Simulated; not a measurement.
**ZnSiP2: response to strain**

The reference is ZnSiP2 in the chalcopyrite structure (space group I-42d, No. 122).

```yaml
crystal:
  lattice:
    - [-2.67654, 2.67654, 5.22259]
    - [2.67654, -2.67654, 5.22259]
    - [2.67654, 2.67654, -5.22259]
  atoms:
    - { symbol: Zn, position: [0.00000, 0.00000, 0.00000] }
    - { symbol: Zn, position: [0.75000, 0.25000, 0.50000] }
    - { symbol: Si, position: [0.50000, 0.50000, 0.00000] }
    - { symbol: Si, position: [0.25000, 0.75000, 0.50000] }
    - { symbol: P, position: [0.87500, 0.86045, 0.48545] }
    - { symbol: P, position: [0.13955, 0.62500, 0.01455] }
    - { symbol: P, position: [0.37500, 0.38955, 0.51455] }
    - { symbol: P, position: [0.61045, 0.12500, 0.98545] }
```

Strains are applied to the cell and any free atomic positions relax.

All numbers come from an electronic-structure code, PBEsol, PAW, cutoff 420 eV, no spin-orbit coupling.

Notes on the quantities. pressure: mean of the normal stresses, compression positive.

```csv
isotropic strain (%),pressure (GPa)
0,0.0
0.75,-2.0
1.5,?
2.25,-5.3
3,-6.7
```

Question: Fit P = P₀ − Bδ + Cδ² with δ = (1 + ε)³ − 1 to the rows shown and predict the withheld row.

Answer: Least squares on the printed values gives P₀ = 0.0 GPa, B = 91.3 GPa (at held cell shape), C = 209 GPa (largest residual 0.0 GPa); this predicts -3.7 GPa, and the run gives -3.7 GPa, in agreement.

Whether these cells are dynamically stable was not tested.
